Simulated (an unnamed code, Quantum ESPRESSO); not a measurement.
A Quantum ESPRESSO input for a self-consistent single point of ZnNi3Sb2 (P-3m1, 6 atoms in the cell) (DFT, PBEsol, plane waves, PSlibrary ultrasoft (PBE) pseudopotentials):

```fortran
&CONTROL
 calculation = 'scf'
 prefix = 'scf'
 outdir = './out'
 pseudo_dir = './'
 tprnfor = .true.
 tstress = .true.
/
&SYSTEM
 ibrav = 0
 celldm(1) = 7.49208790
 nat = 6
 ntyp = 3
 ecutwfc = 50
 ecutrho = 300
 occupations = 'smearing'
 smearing = 'gaussian'
 degauss = 0.0147
 input_dft = 'pbesol'
/
&ELECTRONS
 conv_thr = 1.0e-11
 mixing_beta = 0.3
/
ATOMIC_SPECIES
Zn    65.3800  Zn.pbe-dn-rrkjus_psl.1.0.0.UPF
Ni    58.6934  Ni.pbe-n-rrkjus_psl.1.0.0.UPF
Sb   121.7600  Sb.pbe-n-rrkjus_psl.1.0.0.UPF
ATOMIC_POSITIONS {crystal}
Zn    0.00000000    0.00000000    0.00000000
Ni    0.00000000    0.00000000    0.50000000
Ni    0.33333333    0.66666667    0.89170000
Ni    0.66666667    0.33333333    0.10830000
Sb    0.33333333    0.66666667    0.30210000
Sb    0.66666667    0.33333333    0.69790000
K_POINTS {automatic}
7 7 4  0 0 0
CELL_PARAMETERS {alat}
   1.00000000     0.00000000     0.00000000
  -0.50000000     0.86602540     0.00000000
   0.00000000     0.00000000     1.53185224
```

Q: Give the unnamed-code input for the same structure, mesh, smearing and functional.

A: This is the input that was run; spellings and numerical settings could be chosen otherwise.

Unnamed-code input:
```yaml
crystal:
  lattice:
    - [3.96464200, 0.00000000, 0.00000000]
    - [-1.98232100, 3.43348100, 0.00000000]
    - [0.00000000, 0.00000000, 6.07324600]
  atoms:
    - { symbol: Zn, position: [0.00000000, 0.00000000, 0.00000000] }
    - { symbol: Ni, position: [0.00000000, 0.00000000, 0.50000000] }
    - { symbol: Ni, position: [0.33333300, 0.66666700, 0.89170000] }
    - { symbol: Ni, position: [0.66666700, 0.33333300, 0.10830000] }
    - { symbol: Sb, position: [0.33333300, 0.66666700, 0.30210000] }
    - { symbol: Sb, position: [0.66666700, 0.33333300, 0.69790000] }
basis:
  ecutwfc: 30.9 Ry
kpoints:
  mp_grid: { grid: [7, 7, 4] }
hamiltonian:
  xc: pbesol
  pseudopotentials: { paw: { folder: ./paw }, kind: paw }
scf:
  occupations: { method: gaussian, width: 0.0147 Ry }
output:
  forces: true
  eigenvalues: true
  stress: true
```

Basis, cutoffs, solver keys and any potentials are the target program's own. This input uses DFT, PBEsol, plane waves, PAW files made with PBE. The width in Ry is rounded to four decimals.

The starting cell comes from a database of computed structures (which also holds hypothetical and non-ambient phases and stackings), without a prior relaxation at this level. Its lattice was rescaled by a random factor within 2.5 % of one. For this run, on top of that: lattice scaled by 0.98.
